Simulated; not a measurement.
Formation energy of the localised charge states of Zn on the Nb site (Zn_Nb) in ferroelectric LiNbO3 (start: the Nb site; 120-site cell, 2×2×2 Γ-centred sampling) against the Fermi level, O-rich (Δμ(Nb) = -10.05 eV, Δμ(Zn) = -2.85 eV, bounded by Li2O2 (P6_3/mmc), wurtzite ZnO; only phases computed here count, gases as isolated molecules at 0 K). The numbers are results of PBE, PAW (plane waves to 420 eV), not measurements.

Charges from +1 to −3 were run; one beyond them could lie lower near a band edge.

Set-up: 120-site cell; 2×2×2 Γ-centred k-points; host gap 3.53 eV; charged states image-corrected; not converged in cell size; flagged in the runs: a host whose relaxation on this sampling wasn't shown to rest, a strain field that reaches the edge of the cell.

Left out: charge +1 (level within 0.1 eV of a band edge or past it).

```csv
E_F − E_VBM (eV),q = 0,q = −1,q = −2,q = −3
0.00,3.52,3.73,4.20,4.68
0.44,3.52,3.29,3.32,3.36
0.88,3.52,2.85,2.43,2.03
1.33,3.52,2.41,1.55,0.71
1.77,3.52,1.96,0.67,-0.62
2.21,3.52,1.52,-0.22,-1.94
2.65,3.52,1.08,-1.10,-3.27
3.09,3.52,0.64,-1.98,-4.59
3.53,3.52,0.20,-2.87,-5.92
```

Crossings of the lowest lines: (0/−1) at 0.21 eV; (−1/−2) at 0.47 eV; (−2/−3) at 0.48 eV.
